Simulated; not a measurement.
# Zn(S,Se): Zn₂₇S₂₃Se₄

A 54-atom cell of Zn(S,Se) started in the zinc blende structure, site fractions S 0.852, Se 0.148, short-range order -0.03 among the nearest mixed sites (0 is random, a negative value favours unlike neighbours), space group Cm at the end.

The mixing enthalpy is taken against the end members in the zinc blende type, relaxed in the same cell and mesh.

Calculation: PBE (plane waves to 420 eV, PAW). Spin–orbit coupling is left out; PBE gaps are too small against experiment. Its k-point mesh 2×2×2 shifted by 0.5, 0.5, 0.5, Fermi–Dirac width 0.01 eV.

```
Item                                                                                                    Value
----------------------------------------------------------  -------------------------------------------------
volume per atom                                                                                      20.64 Å³
S–Zn bonds                                                       2.363 Å on average, from 2.341 to 2.375 (92)
Se–Zn bonds                                                      2.449 Å on average, from 2.435 to 2.458 (16)
mixing enthalpy per site of the mixed sublattice                                                       10 meV
departure of the mean lattice parameter from Vegard's line  under 0.15 %, inside the noise of the relaxations
PBE gap over the mesh and listed points off it                                                        1.81 eV
```

```yaml
crystal:
  lattice:
    - [-0.00363, 8.22671, 8.22679]
    - [8.22739, -0.00422, 8.22739]
    - [8.22679, 8.22671, -0.00363]
  atoms:
    - { symbol: Zn, position: [0.99749, 0.99703, 0.00852] }
    - { symbol: Zn, position: [0.00033, 0.99994, 0.33324] }
    - { symbol: Zn, position: [0.99701, 0.99738, 0.66368] }
    - { symbol: Zn, position: [0.00813, 0.33063, 0.99738] }
    - { symbol: Zn, position: [0.99989, 0.33302, 0.33339] }
    - { symbol: Zn, position: [0.99727, 0.34158, 0.66394] }
    - { symbol: Zn, position: [0.99990, 0.66666, 0.99973] }
    - { symbol: Zn, position: [0.99986, 0.66705, 0.33324] }
    - { symbol: Zn, position: [0.00012, 0.66681, 0.66679] }
    - { symbol: Zn, position: [0.33331, 0.00027, 0.99998] }
    - { symbol: Zn, position: [0.33327, 0.99971, 0.33311] }
    - { symbol: Zn, position: [0.34186, 0.99703, 0.66416] }
    - { symbol: Zn, position: [0.33054, 0.33048, 0.99721] }
    - { symbol: Zn, position: [0.32727, 0.32691, 0.33967] }
    - { symbol: Zn, position: [0.33071, 0.33063, 0.67479] }
    - { symbol: Zn, position: [0.33029, 0.67562, 0.99696] }
    - { symbol: Zn, position: [0.32989, 0.67584, 0.33065] }
    - { symbol: Zn, position: [0.33306, 0.66666, 0.66657] }
    - { symbol: Zn, position: [0.66644, 0.99971, 0.99993] }
    - { symbol: Zn, position: [0.66681, 0.99957, 0.33348] }
    - { symbol: Zn, position: [0.66657, 0.99994, 0.66700] }
    - { symbol: Zn, position: [0.67301, 0.32691, 0.99393] }
    - { symbol: Zn, position: [0.67309, 0.32653, 0.33976] }
    - { symbol: Zn, position: [0.66672, 0.33302, 0.66656] }
    - { symbol: Zn, position: [0.66399, 0.67584, 0.99655] }
    - { symbol: Zn, position: [0.66658, 0.66711, 0.33325] }
    - { symbol: Zn, position: [0.66657, 0.66705, 0.66653] }
    - { symbol: S, position: [0.08476, 0.08215, 0.08470] }
    - { symbol: S, position: [0.08356, 0.08350, 0.41507] }
    - { symbol: Se, position: [0.08340, 0.08333, 0.75006] }
    - { symbol: S, position: [0.08305, 0.41695, 0.08371] }
    - { symbol: S, position: [0.08016, 0.41841, 0.41646] }
    - { symbol: S, position: [0.08319, 0.41828, 0.74985] }
    - { symbol: S, position: [0.08189, 0.74965, 0.08473] }
    - { symbol: S, position: [0.08155, 0.75136, 0.41695] }
    - { symbol: S, position: [0.08344, 0.74870, 0.75010] }
    - { symbol: S, position: [0.41674, 0.08202, 0.08341] }
    - { symbol: S, position: [0.41831, 0.07995, 0.41664] }
    - { symbol: S, position: [0.41803, 0.08215, 0.75142] }
    - { symbol: Se, position: [0.41546, 0.41713, 0.08213] }
    - { symbol: Se, position: [0.41552, 0.41725, 0.41854] }
    - { symbol: S, position: [0.41705, 0.41695, 0.74971] }
    - { symbol: S, position: [0.41538, 0.75397, 0.08205] }
    - { symbol: S, position: [0.41686, 0.75122, 0.41683] }
    - { symbol: S, position: [0.41806, 0.74965, 0.74856] }
    - { symbol: S, position: [0.74997, 0.07995, 0.08498] }
    - { symbol: S, position: [0.75167, 0.07959, 0.41834] }
    - { symbol: S, position: [0.74840, 0.08350, 0.75022] }
    - { symbol: Se, position: [0.75187, 0.41725, 0.08219] }
    - { symbol: S, position: [0.75138, 0.41719, 0.41804] }
    - { symbol: S, position: [0.74980, 0.41841, 0.74683] }
    - { symbol: S, position: [0.75016, 0.75122, 0.08352] }
    - { symbol: S, position: [0.75008, 0.74995, 0.41675] }
    - { symbol: S, position: [0.75029, 0.75136, 0.74821] }
```
